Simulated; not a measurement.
# PbF2: response to strain

Consider PbF₂ in the fluorite structure (space group Fm-3m, No. 225; a = 6.001 Å).

Strains are applied to the cell and any free atomic positions relax.

The values are results of PBE/PAW, no spin-orbit coupling, not measurements.

Notes on the quantities. energy relative to the base: free energy F.

```
change                     pressure  energy relative to the base  band gap  volume per atom
------------------------  ---------  ---------------------------  --------  ---------------
base                       0.00 GPa                   0 meV/atom   4.42 eV         18.01 Å³
isotropic strain −3.00 %   7.57 GPa                 +34 meV/atom   4.40 eV         16.43 Å³
isotropic strain −2.50 %   6.06 GPa                 +23 meV/atom   4.41 eV         16.69 Å³
isotropic strain −1.50 %   3.36 GPa                +8.0 meV/atom   4.42 eV         17.21 Å³
isotropic strain −0.50 %   1.04 GPa                +0.9 meV/atom   4.42 eV         17.74 Å³
isotropic strain +0.50 %  -0.96 GPa                +0.8 meV/atom   4.42 eV         18.28 Å³
isotropic strain +1.00 %  -1.85 GPa                +3.2 meV/atom   4.41 eV         18.55 Å³
isotropic strain +1.50 %  -2.67 GPa                +7.1 meV/atom   4.40 eV         18.83 Å³
isotropic strain +2.50 %  -4.13 GPa                 +19 meV/atom   4.37 eV         19.39 Å³
isotropic strain +3.00 %  -4.78 GPa                 +27 meV/atom   4.35 eV         19.68 Å³
```

With Pb present, leaving out spin-orbit coupling can change the band edges. Stability against distortions was not tested.
